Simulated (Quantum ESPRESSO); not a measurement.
Worked example: self-consistent single point of NbAu2 (P1, 3 atoms in the cell) in Quantum ESPRESSO

Method: PBEsol, GBRV 1.5 ultrasoft (PBESOL) pseudopotentials (plane waves; Quantum ESPRESSO).

The input file:

```fortran
&CONTROL
    calculation = 'scf'
    outdir = './out'
    pseudo_dir = './'
    tprnfor = .true.
    tstress = .true.
/
&SYSTEM
    ibrav = 0
    nat = 3
    ntyp = 2
    ecutwfc = 40
    ecutrho = 320
    occupations = 'smearing'
    smearing = 'fd'
    degauss = 0.0099958
/
&ELECTRONS
    conv_thr = 1.0d-10
    mixing_beta = 0.4
/
ATOMIC_SPECIES
Nb    92.9064  nb_pbesol_v1.uspp.F.UPF
Au   196.9666  au_pbesol_v1.uspp.F.UPF
CELL_PARAMETERS {angstrom}
   4.67647000     0.00000000     0.00000000
  -2.33823500     4.04994200     0.00000000
   0.00000000     0.00000000     2.74310000
ATOMIC_POSITIONS {bohr}
Nb    0.00887702    0.12679191   -0.04596912
Au    4.44761877    2.45690225    2.55196005
Au   -0.03787202    5.06958704    2.67771680
K_POINTS {automatic}
5 5 7  0 0 0
```

Log, with long lists cut:

```
     G-vector sticks info
     --------------------
     sticks:   dense  smooth     PW     G-vecs:    dense   smooth      PW
     Sum        1723     859    253                33791    12027    2039

     bravais-lattice index     =            0
     lattice parameter (alat)  =       8.8372  a.u.
     unit-cell volume          =     350.5946 (a.u.)^3
     number of atoms/cell      =            3
     number of atomic types    =            2
     number of electrons       =        35.00
     number of Kohn-Sham states=           22
     kinetic-energy cutoff     =      40.0000  Ry
     charge density cutoff     =     320.0000  Ry
     scf convergence threshold =      1.0E-10
     mixing beta               =       0.4000
     number of iterations used =            8  plain     mixing
     Exchange-correlation= SLA  PW   PSX  PSC
                           (   1   4  10   8   0   0   0)

     crystal axes: (cart. coord. in units of alat)
               a(1) = (   1.000000   0.000000   0.000000 )
               a(2) = (  -0.500000   0.866025   0.000000 )
               a(3) = (   0.000000   0.000000   0.586575 )

     reciprocal axes: (cart. coord. in units 2 pi/alat)
               b(1) = (  1.000000  0.577350 -0.000000 )
               b(2) = (  0.000000  1.154700  0.000000 )
               b(3) = (  0.000000 -0.000000  1.704812 )

     ./nb_pbesol_v1.uspp.F.UPF
     Pseudo is Ultrasoft + core correction, Zval = 13.0
     Using radial grid of  887 points,  6 beta functions with:
     Q(r) pseudized with  6 coefficients,  rinner =    1.000   1.000   1.000
                                                       1.000   1.000

     ./au_pbesol_v1.uspp.F.UPF
     Pseudo is Ultrasoft + core correction, Zval = 11.0
     Using radial grid of  985 points,  7 beta functions with:
     Q(r) pseudized with  6 coefficients,  rinner =    1.900   1.900   1.900
                                                       1.900   1.900   1.900
                                                       1.900

     atomic species   valence    mass     pseudopotential
     Nb               13.00    92.90640     Nb( 1.00)
     Au               11.00   196.96660     Au( 1.00)

     No symmetry found

   Cartesian axes

     site n.     atom                  positions (alat units)
         1        Nb     tau(   1) = (   0.0010045   0.0143474  -0.0052017  )
         2        Au     tau(   2) = (   0.5032810   0.2780167   0.2887732  )
         3        Au     tau(   3) = (  -0.0042855   0.5736613   0.3030035  )

     number of k points=    88  Fermi-Dirac smearing, width (Ry)=  0.0100
                       cart. coord. in units 2pi/alat
        k(    1) = (   0.0000000   0.0000000   0.0000000), wk =   0.0114286
        k(    2) = (   0.0000000   0.0000000   0.2435446), wk =   0.0228571
        k(    3) = (   0.0000000   0.0000000   0.4870892), wk =   0.0228571
   [... 85 lines left out ...]

     Dense  grid:    33791 G-vectors     FFT dimensions: (  54,  54,  30)

     Smooth grid:    12027 G-vectors     FFT dimensions: (  36,  36,  24)

     Initial potential from superposition of free atoms

     starting charge      34.9973, renormalised to      35.0000

     Self-consistent Calculation

     iteration #  1     ecut=    40.00 Ry     beta= 0.40
     Davidson diagonalization with overlap
     ethr =  1.00E-02,  avg # of iterations =  2.0

     total energy              =    -347.36945545 Ry
     estimated scf accuracy    <       0.46010157 Ry

     iteration #  2     ecut=    40.00 Ry     beta= 0.40
     Davidson diagonalization with overlap
     ethr =  1.31E-03,  avg # of iterations =  2.0

     total energy              =    -347.44013244 Ry
     estimated scf accuracy    <       0.15253355 Ry

     iteration #  3     ecut=    40.00 Ry     beta= 0.40
     Davidson diagonalization with overlap
     ethr =  4.36E-04,  avg # of iterations =  2.2

     total energy              =    -347.46830817 Ry
     estimated scf accuracy    <       0.01641103 Ry

   [... 8 blocks of this kind left out ...]

     iteration # 12     ecut=    40.00 Ry     beta= 0.40
     Davidson diagonalization with overlap
     ethr =  8.18E-12,  avg # of iterations =  2.0

     total energy              =    -347.47013110 Ry
     estimated scf accuracy    <          2.2E-10 Ry

     iteration # 13     ecut=    40.00 Ry     beta= 0.40
     Davidson diagonalization with overlap
     ethr =  6.43E-13,  avg # of iterations =  2.7

     End of self-consistent calculation

          k = 0.0000 0.0000 0.0000 (  1517 PWs)   bands (ev):

   -38.5667 -14.7023 -14.6990 -13.8069   7.4105   9.8615  10.5396  11.4496
    11.4657  11.5967  11.6189  12.8085  12.9172  13.6902  13.8104  14.5875
    14.8779  14.9577  19.6454  19.7289  19.7508  22.6683

          k = 0.0000 0.0000 0.2435 (  1499 PWs)   bands (ev):

   -38.5368 -14.6733 -14.6700 -14.0603   7.9332  10.2828  11.2245  11.3439
    11.3765  11.5345  11.5627  12.1696  12.2660  13.3448  13.4774  15.4623
    15.7690  15.8438  18.8370  18.8494  19.8287  23.7000

   [... 86 blocks of this kind left out ...]

     the Fermi energy is    17.0903 ev

!    total energy              =    -347.47013110 Ry
     estimated scf accuracy    <          6.5E-12 Ry
     smearing contrib. (-TS)   =      -0.00494078 Ry
     internal energy E=F+TS    =    -347.46519033 Ry

     The total energy is F=E-TS. E is the sum of the following terms:
     one-electron contribution =       4.38539675 Ry
     hartree contribution      =      31.82470826 Ry
     xc contribution           =    -142.15940151 Ry
     ewald contribution        =    -241.51589382 Ry

     convergence has been achieved in  13 iterations

     Forces acting on atoms (cartesian axes, Ry/au):

     atom    1 type  1   force =    -0.00064329   -0.02091309    0.00439412
     atom    2 type  2   force =    -0.01170622    0.02133151    0.00058468
     atom    3 type  2   force =     0.01234951   -0.00041842   -0.00497880

     Total force =     0.035028     Total SCF correction =     0.000003

          total   stress  (Ry/bohr**3)                   (kbar)     P=      -53.50
  -0.00046118   0.00006528   0.00000061          -67.84        9.60        0.09
   0.00006528  -0.00030597  -0.00001400            9.60      -45.01       -2.06
   0.00000061  -0.00001400  -0.00032394            0.09       -2.06      -47.65

   JOB DONE.
```

The run converged in 13 iterations.

The starting cell comes from a database of computed structures (which also holds hypothetical and non-ambient phases and stackings), without a prior relaxation at this level. Its atoms were displaced at random from the sites of space group no. 191. Spin polarisation is off. With a pressure of about -5 GPa the cell is away from its equilibrium volume at this level.

Cost on one core of a shared machine: roughly 80 s.
